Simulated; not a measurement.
Defect migration in alpha quartz: O vacancy, neutral cell. Method: PBE, PAW (plane waves to 420 eV).

Settings: 243 host sites, the relaxed PBE lattice, the Γ point alone, smearing 0.01 eV, no image-charge correction. Static, classical nuclei. The charge state is imposed; whether it is stable for some Fermi level was not computed. Forms of the defect that were not tried may lie lower.

This geometry (a saddle point, 4.34 eV above the lowest site run) came from a spin-restricted run:

```
CELL_PARAMETERS angstrom
     15.06338     0.00000     0.00000
     -7.53169    13.04527     0.00000
      0.00000     0.00000    16.52854
ATOMIC_POSITIONS crystal
  Si 0.01275 0.16025 0.10857
  Si 0.99975 0.16051 0.44570
  Si 0.99892 0.16082 0.77478
  Si 0.99973 0.49146 0.11085
  Si 0.00141 0.49247 0.44483
  Si 0.00147 0.49153 0.77683
  Si 0.99966 0.82299 0.11121
  Si 0.00051 0.82294 0.44509
  Si 0.00075 0.82427 0.77785
  Si 0.31442 0.15903 0.11526
  Si 0.33334 0.15821 0.44503
  Si 0.33243 0.15847 0.77765
  Si 0.33698 0.49502 0.11089
  Si 0.33470 0.49280 0.44510
  Si 0.33706 0.49546 0.77693
  Si 0.33364 0.82305 0.11188
  Si 0.33477 0.82526 0.44559
  Si 0.33443 0.82619 0.77767
  Si 0.65856 0.15856 0.11263
  Si 0.66658 0.15780 0.43974
  Si 0.66583 0.15874 0.77976
  Si 0.66547 0.49051 0.11029
  Si 0.66724 0.49211 0.44459
  Si 0.66816 0.49221 0.77556
  Si 0.67223 0.82953 0.10992
  Si 0.66784 0.82407 0.44317
  Si 0.66917 0.82851 0.77812
  Si 0.11231 0.15593 0.98711
  Si 0.17345 0.17328 0.33477
  Si 0.17369 0.17399 0.66584
  Si 0.17517 0.50798 0.99963
  Si 0.17581 0.50727 0.33410
  Si 0.17685 0.50918 0.66679
  Si 0.17508 0.83856 0.00054
  Si 0.17374 0.83735 0.33532
  Si 0.17562 0.84177 0.66681
  Si 0.49472 0.17436 0.99996
  Si 0.50558 0.17349 0.33158
  Si 0.50810 0.17495 0.66739
  Si 0.50967 0.50922 0.99856
  Si 0.50930 0.50968 0.33377
  Si 0.51048 0.50926 0.66549
  Si 0.50888 0.84216 0.00122
  Si 0.50859 0.84130 0.33513
  Si 0.51014 0.84298 0.66630
  Si 0.84024 0.17519 0.00339
  Si 0.84341 0.17475 0.33034
  Si 0.83577 0.17063 0.66530
  Si 0.84102 0.50653 0.00042
  Si 0.84187 0.50741 0.33352
  Si 0.84170 0.50584 0.66566
  Si 0.84276 0.83982 0.99831
  Si 0.84288 0.83939 0.33247
  Si 0.84250 0.84153 0.66700
  Si 0.15437 0.99536 0.22631
  Si 0.15861 0.99947 0.55563
  Si 0.15939 0.99698 0.89011
  Si 0.16288 0.33445 0.22261
  Si 0.16014 0.33425 0.55563
  Si 0.15841 0.33584 0.88412
  Si 0.15886 0.66468 0.22282
  Si 0.15952 0.66720 0.55605
  Si 0.15980 0.66601 0.88805
  Si 0.49082 0.99804 0.22399
  Si 0.49408 0.00134 0.55461
  Si 0.48955 0.00024 0.89160
  Si 0.48879 0.33393 0.22103
  Si 0.49269 0.33334 0.55557
  Si 0.49271 0.33486 0.88610
  Si 0.49634 0.67078 0.22263
  Si 0.49359 0.66737 0.55501
  Si 0.49460 0.66929 0.88875
  Si 0.83928 0.00373 0.21898
  Si 0.82475 0.99860 0.55553
  Si 0.82807 0.00198 0.89033
  Si 0.82449 0.33294 0.22111
  Si 0.82480 0.33210 0.55348
  Si 0.82910 0.33286 0.88955
  Si 0.82520 0.66438 0.22156
  Si 0.82529 0.66558 0.55650
  Si 0.82626 0.66502 0.88753
  O  0.08474 0.13946 0.40325
  O  0.08404 0.13859 0.73387
  O  0.08486 0.47143 0.06715
  O  0.08701 0.47201 0.40276
  O  0.08782 0.47137 0.73558
  O  0.08613 0.80369 0.06918
  O  0.08551 0.79989 0.40478
  O  0.08654 0.80445 0.73542
  O  0.39253 0.14670 0.05363
  O  0.41836 0.13788 0.40160
  O  0.41703 0.13711 0.73451
  O  0.42003 0.47218 0.06668
  O  0.42077 0.47307 0.40284
  O  0.42274 0.47478 0.73511
  O  0.41942 0.80277 0.06980
  O  0.42065 0.80405 0.40473
  O  0.42071 0.80730 0.73465
  O  0.74098 0.14271 0.06102
  O  0.74862 0.13396 0.39470
  O  0.74820 0.13521 0.73510
  O  0.75039 0.46891 0.06805
  O  0.75270 0.47162 0.40207
  O  0.75333 0.46995 0.73485
  O  0.75142 0.80213 0.06477
  O  0.75329 0.80362 0.40067
  O  0.75393 0.80696 0.73574
  O  0.19661 0.27906 0.29093
  O  0.19628 0.28075 0.62369
  O  0.18615 0.27185 0.94968
  O  0.19638 0.61293 0.29114
  O  0.19546 0.61475 0.62511
  O  0.19701 0.61408 0.95666
  O  0.19096 0.94293 0.29469
  O  0.19498 0.94759 0.62493
  O  0.19708 0.94400 0.95682
  O  0.52374 0.27801 0.28780
  O  0.52897 0.28093 0.62456
  O  0.53083 0.28193 0.95311
  O  0.52978 0.61566 0.29142
  O  0.53125 0.61510 0.62290
  O  0.53065 0.61564 0.95678
  O  0.52663 0.94720 0.29438
  O  0.53108 0.94841 0.62258
  O  0.52648 0.94788 0.96013
  O  0.86204 0.28051 0.28891
  O  0.85667 0.27646 0.62271
  O  0.86893 0.28171 0.95671
  O  0.86274 0.61334 0.29068
  O  0.86191 0.61227 0.62433
  O  0.86059 0.61149 0.95678
  O  0.86548 0.94612 0.29058
  O  0.86329 0.94727 0.62379
  O  0.86493 0.94642 0.95605
  O  0.24727 0.04864 0.15995
  O  0.24871 0.05225 0.48790
  O  0.24779 0.05335 0.82171
  O  0.25584 0.39175 0.15792
  O  0.24910 0.38636 0.48690
  O  0.25164 0.38950 0.81934
  O  0.24771 0.71732 0.15409
  O  0.24971 0.71961 0.48842
  O  0.24895 0.71959 0.81949
  O  0.58255 0.05061 0.15763
  O  0.58175 0.05351 0.48482
  O  0.57946 0.05470 0.82382
  O  0.57657 0.38479 0.15125
  O  0.58168 0.38588 0.48680
  O  0.58067 0.38670 0.81687
  O  0.58951 0.72736 0.15799
  O  0.58111 0.71825 0.48502
  O  0.58396 0.72254 0.82059
  O  0.93485 0.05245 0.15503
  O  0.91432 0.05432 0.48782
  O  0.91756 0.05726 0.82226
  O  0.91274 0.38525 0.15185
  O  0.91718 0.38655 0.48788
  O  0.91613 0.38605 0.81962
  O  0.91336 0.71613 0.15206
  O  0.91442 0.71811 0.48813
  O  0.91593 0.71722 0.81932
  O  0.13040 0.15597 0.08542
  O  0.27951 0.19392 0.37711
  O  0.27870 0.19342 0.70906
  O  0.28025 0.52757 0.04294
  O  0.28230 0.52923 0.37643
  O  0.28385 0.53119 0.70831
  O  0.28102 0.85923 0.04308
  O  0.28119 0.85944 0.37601
  O  0.28181 0.86295 0.70922
  O  0.58999 0.18950 0.05563
  O  0.61256 0.19479 0.37260
  O  0.61323 0.19657 0.71211
  O  0.61540 0.52960 0.04144
  O  0.61506 0.52897 0.37584
  O  0.61737 0.52983 0.70630
  O  0.61537 0.86369 0.04325
  O  0.61587 0.86213 0.37521
  O  0.61604 0.86452 0.70960
  O  0.93828 0.19205 0.05599
  O  0.94712 0.19816 0.37825
  O  0.94278 0.19132 0.70544
  O  0.94754 0.53032 0.04374
  O  0.94763 0.52768 0.37624
  O  0.94812 0.52598 0.70722
  O  0.94803 0.86042 0.04235
  O  0.94822 0.85799 0.37512
  O  0.94825 0.86169 0.70980
  O  0.13442 0.08099 0.26867
  O  0.13707 0.08471 0.59735
  O  0.14002 0.08002 0.93789
  O  0.13942 0.41734 0.26653
  O  0.14077 0.42030 0.59819
  O  0.13958 0.42019 0.93006
  O  0.13782 0.74964 0.26564
  O  0.13925 0.75305 0.59798
  O  0.13784 0.74966 0.93183
  O  0.46796 0.08337 0.26375
  O  0.47456 0.08680 0.59828
  O  0.46496 0.08281 0.93460
  O  0.47220 0.42095 0.26481
  O  0.47202 0.41891 0.59775
  O  0.47307 0.42024 0.92980
  O  0.47195 0.75334 0.26564
  O  0.47442 0.75327 0.59826
  O  0.47392 0.75431 0.93169
  O  0.81856 0.09011 0.25982
  O  0.79883 0.08058 0.59762
  O  0.80722 0.08510 0.93581
  O  0.80518 0.41858 0.26479
  O  0.80371 0.41697 0.59658
  O  0.80693 0.41678 0.93283
  O  0.80534 0.75055 0.26349
  O  0.80536 0.75123 0.59937
  O  0.80739 0.75177 0.92919
  O  0.05951 0.25169 0.17666
  O  0.05322 0.24942 0.51423
  O  0.05269 0.25616 0.83801
  O  0.05294 0.57892 0.18062
  O  0.05392 0.58220 0.51299
  O  0.05391 0.58116 0.84507
  O  0.05042 0.91049 0.18130
  O  0.05335 0.91365 0.51250
  O  0.05321 0.91267 0.84715
  O  0.37927 0.25072 0.18013
  O  0.38674 0.24760 0.51332
  O  0.38609 0.24916 0.84481
  O  0.39319 0.58788 0.17588
  O  0.38656 0.58159 0.51406
  O  0.38893 0.58447 0.84558
  O  0.38608 0.91234 0.18032
  O  0.38715 0.91594 0.51305
  O  0.38549 0.91406 0.84731
  O  0.71712 0.24868 0.17969
  O  0.72156 0.24825 0.50710
  O  0.72237 0.24718 0.84817
  O  0.71871 0.57801 0.18011
  O  0.71934 0.58080 0.51358
  O  0.72017 0.58068 0.84464
  O  0.73388 0.92367 0.17276
  O  0.72025 0.91167 0.51266
  O  0.72238 0.91788 0.84647
```

**Question.** What happens when spin polarisation is allowed, started from 2 μB about the defect?

**Answer.** The energy falls by 0.11 eV, to a broken-symmetry state with no net moment: up and down spins on different atoms cancel, with an absolute moment of 1.47 μB. The starting moment of 2 μB was not kept. The restricted run missed this state.
